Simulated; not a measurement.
## Response to strain in Ir

The parent structure is Ir in the fcc (Cu type) structure (space group Fm-3m, No. 225; a = 3.8716 Å; relaxed with 0.1 eV smearing). Axes: x, y, z lie along the cube axes.

Strains are applied to the cell and any free atomic positions relax.

Calculations: plane-wave PAW DFT at the PBE level (unnamed code 420 eV), spin-orbit coupling left out.

Notes on the quantities. energy relative to the base: free energy F.

```tsv
uniaxial strain ε_zz (%)	energy relative to the base (meV/atom)
-3	25.3
-2.5	17.4
-2	11.0
-1.5	6.1
-1	2.7
-0.5	?
0	0.0
```

**Question.** Fit ΔE = Aε² + Bε³ (ε in %) to the rows shown and predict the withheld row.

**Answer.** Least squares on the printed values gives A = 2.63 and B = -0.061 meV/atom (largest residual 0.0 meV/atom); this predicts 0.7 meV/atom, and the run gives 0.7 meV/atom, in agreement.

Whether these cells are dynamically stable was not tested. The final runs are not spin-polarised.
